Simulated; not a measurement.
## A computed series for AlAs: thickness series

Take AlAs in the zinc blende structure (space group F-43m, No. 216) as the base.

```xyz
2
Lattice="0.0000 2.8642 2.8642 2.8642 0.0000 2.8642 2.8642 2.8642 0.0000" Properties=species:S:1:pos:R:3 pbc="T T T"
As     4.2963     4.2963     4.2963
Al     0.0000     0.0000     0.0000
```

Cartesian axes are those of the cell as printed.

Free-standing slabs (2 atom(s) a layer) normal to [110] with 15 Å of vacuum; in-plane cell held at bulk.

Computed with DFT with PBE, PAW potentials and a 420 eV plane-wave cutoff, without spin-orbit coupling.

Notes on the quantities. excess energy per area of both faces: slab less bulk energy over the cell's area: twice a surface energy.

| change | gap character | excess energy per area of both faces | thickness between the outermost nuclei | band gap | smallest direct gap |
|---|---|---|---|---|---|
| base | – | – | – | 1.50 eV | 1.78 eV |
| 1 layer | direct at U | – | – | 0.11 eV | – |
| 2 layers | indirect, Γ → Γ–X (90 % along) | 1.14 J/m² | 2.48 Å | 1.94 eV | 2.13 eV |
| 3 layers | indirect, Γ → X | 1.51 J/m² | 4.50 Å | 0.35 eV | 0.60 eV |
| 4 layers | … | … | 6.56 Å | … | … |
| 5 layers | indirect, Γ → X | 1.43 J/m² | 8.54 Å | 0.82 eV | 1.32 eV |
| 6 layers | indirect, Γ → X | 1.42 J/m² | 10.59 Å | 1.06 eV | 1.63 eV |
| 7 layers | indirect, Γ → X | 1.42 J/m² | 12.60 Å | 0.88 eV | 1.43 eV |

What belongs in the blanks?


- 4 layers, gap character: indirect, Γ → Γ–X (83 % along)
- 4 layers, excess energy per area of both faces: 1.40 J/m²
- 4 layers, band gap: 1.21 eV
- 4 layers, smallest direct gap: 1.68 eV

Slab and bulk use different k-meshes, which limits the precision of the excess energy. Stability against distortions was not tested. The zero or small gap of AlAs can change with the level of theory. Labels are those of the standard path for the cell's own space group.
